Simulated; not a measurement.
Start of a relaxation of (ZnSe)1/(CdSe)5 wurtzite (0001) superlattice on CdSe (ZnSe held in this type, which need not be the stable form):

```
CELL_PARAMETERS angstrom
      4.38280     0.00000     0.00000
     -2.19140     3.79562     0.00000
      0.00000     0.00000    21.00549
ATOMIC_POSITIONS crystal
  Zn 0.33333 0.66667 0.00000
  Se 0.33333 0.66667 0.11164
  Cd 0.66667 0.33333 0.15387
  Se 0.66667 0.33333 0.28195
  Cd 0.33333 0.66667 0.32418
  Se 0.33333 0.66667 0.45226
  Cd 0.66667 0.33333 0.49449
  Se 0.66667 0.33333 0.62256
  Cd 0.33333 0.66667 0.66480
  Se 0.33333 0.66667 0.79287
  Cd 0.66667 0.33333 0.83511
  Se 0.66667 0.33333 0.96318
```

Calculation: PBE (plane waves to 420 eV, PAW). Spin–orbit coupling is left out. Its k-point mesh 6×6×1, Fermi–Dirac width 0.01 eV.

Held fixed: cell quantities a, b, angles; free forces relaxed under 0.02 eV/Å.

Question: What does it relax into, and how much energy is released?

Answer: The energy falls by 0.066 eV, and the end has space group P3m1, which the start had and the run cannot lower.

```
CELL_PARAMETERS angstrom
      4.38280     0.00000     0.00000
     -2.19140     3.79562     0.00000
      0.00000     0.00000    21.05709
ATOMIC_POSITIONS crystal
  Zn 0.33333 0.66667 0.99508
  Se 0.33333 0.66667 0.11333
  Cd 0.66667 0.33333 0.15517
  Se 0.66667 0.33333 0.28267
  Cd 0.33333 0.66667 0.32515
  Se 0.33333 0.66667 0.45260
  Cd 0.66667 0.33333 0.49506
  Se 0.66667 0.33333 0.62251
  Cd 0.33333 0.66667 0.66495
  Se 0.33333 0.66667 0.79239
  Cd 0.66667 0.33333 0.83509
  Se 0.66667 0.33333 0.96291
```
